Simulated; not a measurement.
## A computed series for BP: alloy series

Base system: BP in the zinc blende structure (space group F-43m, No. 216; a = 4.5483 Å).

The other end (x = 1) is LiP in the zinc blende structure (space group F-43m, No. 216; a hypothetical phase, not in the database extracts checked): 21.18 Å³/atom, gap zero; this end may not be an ambient phase.

Li replaces a fraction x of B; each row is one arrangement (x, atoms in the cell, starting space group or random), fully relaxed.

The values are results of PBE (PAW, without spin-orbit coupling), earlier PAW set, not measurements.

Notes on the quantities. mixing energy: to 0.01 eV only: unlike meshes or grids; against an end that may be hypothetical.

| variant | mixing energy | density |
|---|---|---|
| base | – | 2.95 g/cm³ |
| x(Li) = 0.25, 8 atoms, I-42m | +0.06 eV/atom | 2.57 g/cm³ |
| x(Li) = 0.25, 8 atoms, P-4m2 | -0.18 eV/atom | 2.49 g/cm³ |
| x(Li) = 0.75, 8 atoms, P-4m2 | -0.56 eV/atom | 2.07 g/cm³ |

Each cell is one ordered arrangement of few atoms, which overstates ordering effects compared with a random alloy. No phonon test of stability was made. All final runs are without spin polarisation. Under x(Li) = 0.25, 8 atoms, P-4m2 and x(Li) = 0.75, 8 atoms, P-4m2 the cell changed shape so far that it is another structure.
